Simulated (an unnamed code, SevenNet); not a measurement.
For CsGeI₃ (R3m, No. 160, 5 atoms in the primitive cell; a and c are those of the hexagonal cell of 15 atoms; start COD 4123710), the machine-learned potential SevenNet-l3i5 (trained on PBE and PBE+U data) gives:

lattice constant a: 8.500 Å
lattice parameter c: 10.822 Å

Task: What does r²SCAN (plane waves, PAW; the unnamed code) give for the same quantities?

Result: 
- lattice constant a: 8.450 Å (shrinks by 0.6 %)
- lattice parameter c: 10.841 Å (grows by 0.2 %)

Changes are worked out from the printed values.

Unless a cell is named, each level is at its own relaxed cell (SevenNet-l3i5 45.14, r²SCAN 44.69 Å³/atom).

Caveats: the relaxation could not lower the start's symmetry, so the cell can be a saddle point above a distorted one (SevenNet-l3i5). The unnamed code's density-functional and Hartree–Fock values are scalar-relativistic unless marked +SOC, with PAW data made under PBE.
